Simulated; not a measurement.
MgS: response to strain

Base system: MgS in the rock salt structure (space group Fm-3m, No. 225).

```
MgS
1.0
    0.00000     2.60152     2.60152
    2.60152     0.00000     2.60152
    2.60152     2.60152     0.00000
Mg S
1 1
Direct
  0.00000   0.00000   0.00000
  0.50000   0.50000   0.50000
```

Cartesian axes are those of the cell as printed.

Strains are applied to the cell and any free atomic positions relax; under biaxial strain the out-of-plane vector relaxes too.

Calculations: r2SCAN/PAW, no SOC.

Candidates:
(a) biaxial strain −3.00 %, plane normal [001], relaxed out of plane
(b) biaxial strain −1.50 %, plane normal [001], relaxed out of plane
(c) biaxial strain −2.00 %, plane normal [001], relaxed out of plane
(d) biaxial strain −1.00 %, plane normal [001], relaxed out of plane
(e) biaxial strain −0.50 %, plane normal [001], relaxed out of plane

**Question.** Order them by out-of-plane strain, lowest first.

**Answer.** (e) biaxial strain −0.50 %, plane normal [001], relaxed out of plane (+0.30 %), (d) biaxial strain −1.00 %, plane normal [001], relaxed out of plane (+0.60 %), (b) biaxial strain −1.50 %, plane normal [001], relaxed out of plane (+0.90 %), (c) biaxial strain −2.00 %, plane normal [001], relaxed out of plane (+1.21 %), (a) biaxial strain −3.00 %, plane normal [001], relaxed out of plane (+1.85 %)

No phonon test of stability was made.
